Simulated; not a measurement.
**The (111) surface of fcc Au in its 1x1 cell (the real clean face reconstructs), outermost plane spacing 2.40 Å in the ideal cut**

Computed with PBE (plane waves to 420 eV, PAW).

Model: 3-atom slab, 4.8 Å thick at the start (thin: gaps and levels are the slab's own), 15x15x1 mesh, Fermi-Dirac 0.1 eV, dipole correction, all atoms relaxed; symmetry of the start imposed; no spin, no spin-orbit, no U.

| Property | Result |
|---|---|
| surface energy (mean of both faces) | 0.70 J/m² |
| surface energy before relaxation | 0.70 J/m² |
| work function of the top face | 5.21 eV |
| energy released by relaxation | 0.000 eV |
| cost | very roughly 16 core-seconds |
